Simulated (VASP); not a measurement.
# CsCl: band gap against strain

CsCl (CsCl type, Pm-3m, 37.283 Å³/atom and stress up to 0.03 GPa in the relaxed cell, cube axes along x, y and z) under an equal strain ε along x and y, with z held. PBE in VASP (plane waves, PAW), 480 eV, 8×8×8 Γ-centred mesh, Gaussian smearing 0.05 eV; ions are relaxed, or left where forces stay under 0.02 eV/Å, within the symmetry of each cell. Against the start cell, which lies near the measured one, the relaxed cell differs by 6.6 % in volume; the values below rest on it. Gaps are the smallest on the run's k-mesh, which can miss an edge that lies off it, without spin-orbit coupling; in all rows the valence edge lies at Γ and the conduction edge at Γ.

Here s stands for strain and Eg for gap.

```csv
strain (%),gap (eV)
-3.00,?
-1.50,5.099
-1.00,5.063
-0.50,5.026
0.00,4.989
```

### Question
Using a straight line, estimate the missing Eg at s = -3.00 from the other rows, showing the fit.

### Answer
Means: s -0.75000, Eg 5.0442. About the means, the sum of products is -0.091750 and the sum of squares of s is 1.2500; the slope is their ratio. Least squares gives Eg = 4.9892 - 0.07340·s. Residuals (row less fit): -0.0003, 0.0004, 0.0001, -0.0002; standard error 0.0004 (degrees of freedom: 2). Over these rows the gap moves by -7.34 ± 0.03 eV per unit strain. At the withheld row, Eg = 4.9892 - 0.07340 × (-3.0) = 5.2094 eV. The calculation gives 5.187 eV, 0.0224 eV below the prediction (11.3 % of the range of Eg in the table). The row lies outside the fitted rows, so this is an extrapolation. The scatter of the fitted rows lies at the last printed digit.

A polynomial of degree 2 through the 6 other runs of the series gives 5.194 there. Rows are the converged runs of the series near zero and its far end, less any whose ions stayed unrelaxed beside relaxed ones; series whose fitted rows scatter by over a few per cent of the range, as at a crossing or softening among them, aren't shown in this form. Most that stay on the fit to the last digits aren't either.
